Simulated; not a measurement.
## Short convergence ladders for CsO₂ (I4/mmm, 3 atoms in the cell)

```
CELL_PARAMETERS angstrom
     -2.18931     2.18931     3.63781
      2.18931    -2.18931     3.63781
      2.18931     2.18931    -3.63781
ATOMIC_POSITIONS crystal
  Cs 0.00000 0.00000 0.00000
  O  0.59234 0.59234 0.00000
  O  0.40766 0.40766 0.00000
```

Base method: LDA (PW92), default PAW files made with PBE (plane waves). No magnetic moments were set. Each superoxide ion O₂⁻ has an unpaired electron, so the frequencies needn't be those of the magnetic ground state.

Base settings: basis.ecutwfc = 420 eV; kpoints.mp_grid.grid = 11 11 11; hamiltonian.xc = lda; hamiltonian.pseudopotentials = {kind: paw} (the program's default PAW files); scf.occupations.method = fermi_dirac; scf.occupations.width = 0.1 eV.

Core times come from one kind of shared machine, to one figure; runs under 30 s give none.

**Zone-centre phonons against the cutoff**

In this ladder: phonons.method = dfpt.

The mesh stays at the base's, so the ladder's end is converged at best in this setting alone.

Frequencies are those of the unrelaxed cell, without the LO-TO term of polar crystals.

Only quantities that move along the ladder and can be compared are tabulated.

```csv
basis.ecutwfc,highest zone-centre frequency (cm⁻¹),lowest optical frequency (cm⁻¹),core time / last (rough)
210 eV,291.4,93.9,0.2
250 eV,1000.2,93.6,0.3
295 eV,1119.8,97.8,0.4
355 eV,1116.8,107.7,0.4
420 eV,1109.3,108.1,0.7
630 eV,1107.3,107.8,1
```

Coarsest basis.ecutwfc that holds the highest zone-centre frequency within 5 cm⁻¹ of the last step, with all finer ones: 420 eV; the step before is off by 9.5 cm⁻¹.

Coarsest basis.ecutwfc that holds the lowest optical frequency within 5 cm⁻¹ of the last step, with all finer ones: 355 eV, at about 0.4 of the last step's time; the step before is off by 10 cm⁻¹.

**Zone-centre phonons against the mesh**

In this ladder: phonons.method = dfpt.

Frequencies are those of the unrelaxed cell, without the LO-TO term of polar crystals.

Only quantities that move along the ladder and can be compared are tabulated.

| kpoints.mp_grid.grid | lowest optical frequency (cm⁻¹) | core time / last (rough) |
|---|---|---|
| 3 3 3 | 106.8 | – |
| 4 4 4 | 108.5 | – |
| 5 5 5 | 108.0 | – |
| 8 8 8 | 108.1 | 0.02 |
| 13 13 13 | 108.1 | 0.08 |
| 19 19 19 | 108.1 | 0.5 |
| 24 24 24 | 108.1 | 1 |

Coarsest kpoints.mp_grid.grid that holds the lowest optical frequency within 1 cm⁻¹ of the last step, with all finer ones: 4 4 4; the step before is off by 1.3 cm⁻¹.

On the base run: the starting cell comes from a database of computed structures (which also holds hypothetical and non-ambient phases and stackings), without a prior relaxation at this level. Its lattice was rescaled by up to half a per cent. In the base run, with a pressure of about -4 GPa the cell is away from its equilibrium volume at this level. In the base run, forces exceed 1 eV/Å.

Keys are those of the program.
